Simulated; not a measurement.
# GaSb, element substitutions

The parent structure is GaSb in the zinc blende structure (space group F-43m, No. 216).

```xyz
2
Lattice="0.0000 3.1068 3.1068 3.1068 0.0000 3.1068 3.1068 3.1068 0.0000" Properties=species:S:1:pos:R:3 pbc="T T T"
Sb     4.6601     4.6601     4.6601
Ga     0.0000     0.0000     0.0000
```

Each row replaces one element on all its sites; cell and atoms are relaxed.

Method: PBE, PAW, 420 eV (without spin-orbit coupling).

```csv
variant,band gap,density
base,zero,5.30 g/cm³
Sb → As,0.16 eV,5.07 g/cm³
Ga → Zn,zero,5.42 g/cm³
Sb → Mo,zero,5.93 g/cm³
```

With Sb present, leaving out spin-orbit coupling can change the band edges. Stability against distortions was not tested. As relaxed here, ZnSb and GaMo are hypothetical phases, not in the database extracts checked. All final runs are without spin polarisation. An odd electron count without spin: ZnSb and GaMo. GaMo has a high density of states at the Fermi level and may be magnetic at this level. A zero or small gap of GaAs and GaSb can be the functional's error rather than a property of the material.
